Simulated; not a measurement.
Base system: FeCo in the CsCl type structure (space group Pm-3m, No. 221; a = 2.844 Å; ferromagnetic; relaxed with 0.1 eV smearing).

(Cell as relaxed with PBE.)

Levels (PAW): PBE (420 eV, no spin-orbit coupling); r2SCAN (500 eV, scalar-relativistic without spin-orbit coupling).

Each level relaxes its own structure.

```json
[
 {"base": "volume per atom", "PBE": "11.51 Å³", "r2SCAN": "11.42 Å³"},
 {"base": "lattice parameter a", "PBE": "2.844 Å", "r2SCAN": "2.837 Å"},
 {"base": "band gap", "PBE": "zero", "r2SCAN": "zero"},
 {"base": "largest site moment", "PBE": "2.79 μB", "r2SCAN": "3.08 μB"}
]
```

One thing is altered: the cell is scaled by 0.9482 in all directions, atoms relaxed at fixed cell.

```csv
quantity,PBE,r2SCAN
largest site moment,2.54 μB,2.86 μB
pressure,44.3 GPa,45.7 GPa
energy relative to the base (free energy F),+0.202 eV/atom,+0.208 eV/atom
magnetic state,ferromagnetic,ferromagnetic
band gap,zero,zero
```

PBE's largest site moment lies 0.32 μB below r2SCAN's; PBE's pressure lies 1.4 GPa below r2SCAN's; PBE's energy relative to the base lies 0.0058 eV/atom below r2SCAN's; the two agree on the magnetic state and band gap. Neither level is exact; r2SCAN is the comparison here, not a measurement.

Other magnetic orders, which the real material may have, were not ruled out. The cells carry an imposed strain or load. Stability against distortions was not tested.
